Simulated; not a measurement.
## CuI, pressure series

Consider CuI in the wurtzite structure (space group P6_3mc, No. 186; a = 4.187 Å, c = 6.898 Å).

Cell and atoms are relaxed at each pressure.

Level of theory: PBEsol (PAW; 420 eV plane waves; no spin-orbit coupling).

| variant | volume per atom | width of the top valence band | band gap |
|---|---|---|---|
| base | 26.18 Å³ | 1.46 eV | 1.22 eV |
| pressure −2 GPa | 27.41 Å³ | 1.31 eV | 1.09 eV |
| pressure −1 GPa | 26.75 Å³ | 1.39 eV | 1.16 eV |
| pressure 0.3 GPa | 26.02 Å³ | 1.48 eV | 1.24 eV |
| pressure 0.7 GPa | 25.82 Å³ | 1.51 eV | 1.26 eV |
| pressure 1.5 GPa | 25.45 Å³ | 1.56 eV | 1.30 eV |
| pressure 3 GPa | … | 1.65 eV | … |
| pressure 5 GPa | 24.11 Å³ | … | 1.47 eV |
| pressure 7.5 GPa | 23.36 Å³ | 1.88 eV | … |
| pressure 10 GPa | 22.72 Å³ | 1.99 eV | 1.65 eV |

Question: What belongs in the blanks?

Answer: 
- pressure 3 GPa, volume per atom: 24.82 Å³
- pressure 3 GPa, band gap: 1.38 eV
- pressure 5 GPa, width of the top valence band: 1.75 eV
- pressure 7.5 GPa, band gap: 1.57 eV

Spin-orbit coupling, missing from the scalar runs, can matter with I. Load acts through the strain it causes; cell and atoms are relaxed under it. No phonon test of stability was made. Tetrahedral semiconductors of this kind turn to denser phases somewhere between about 1 and 50 GPa; those were not computed, so compressed cells here can lie past the real transition. All final runs are without spin polarisation. This is not the structure that CuI has at room temperature and ambient pressure.
